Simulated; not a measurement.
## Pulling apart bcc Nb on a (211) plane

A periodic column of 9 atoms of bcc Nb on a (211) plane, 12.2 Å high with a cross-section of 13.43 Å², is opened rigidly by δ between two planes (Nb and Nb) that lie 1.35 Å apart in the crystal; no atom relaxes. E is the energy per area over the closed crystal. It reaches 4.86 J/m² at δ = 3.5 Å and 5.054 J/m² at 7 Å, which is taken as W, the work of separation into unrelaxed faces. Rose's binding relation, made for metals, has E = W·[1 - (1 + t)·exp(-t)] with t = δ/λ, so each row gives a t, and t should be a line through zero in δ. At large t a small error in W moves t much: 1 % in W is about 0.05 at t = 3. Level of theory: PBE (plane waves to 420 eV, PAW). All rows share a 14×9×4 k mesh and Fermi-Dirac smearing of 0.1 eV (energies taken to zero smearing), without spin polarisation or spin-orbit coupling.

| δ (Å) | t | E (J/m²) |
|---|---|---|
| 0.30 | 0.38 | 0.290 |
| 0.45 | 0.59 | 0.594 |
| 0.60 | 0.79 | 0.957 |
| 0.80 | 1.08 | 1.478 |
| 1.00 | 1.36 | 1.997 |
| 1.70 | ? | ? |

Problem. Fit t against δ with a straight line, and predict the withheld value at δ = 1.70.

Solution. With u = δ - 0.63, the rows have u = -0.33000, -0.18000, -0.03000, 0.17000, 0.37000. Means: u 0, t 0.840. About the means, the sum of products is 0.43150 and the sum of squares of u is 0.30800; the slope is their ratio. Least squares gives t = 0.840 + 1.401·u. Residuals (row less fit): 0.002, 0.002, -0.008, 0.002, 0.002; standard error 0.005 (degrees of freedom: 3). The slope gives λ = 0.71 Å, and the line's value at δ = 0 is -0.04, where the relation has zero. The relation's largest opening stress is W/(e·λ) = 5.054/(2.718 × 0.71) × 10 = 26 GPa; the steepest step between computed openings has 26 GPa. At the withheld row, u = 1.07000, so t = 0.840 + 1.401 × 1.07000 = 2.339. The calculation gives 2.36, 0.021 above the prediction (1.1 % of the range of t in the table). The row lies outside the fitted rows, so this is an extrapolation.

 Openings of 0.15, 1.3, 2.2 and 2.8 Å were run too and aren't shown. Only series are tabulated where E rises all the way to W of 0.6 J/m² or more and the shown t lie near a line through zero, so the table doesn't show how often the relation holds.

In energy, the predicted t means E = 5.054 × [1 - (1 + 2.34)·exp(-2.34)] = 3.43 J/m², against 3.46 J/m² from the run.

Each row is one calculation, so residuals can be the form's limits or numerical noise.
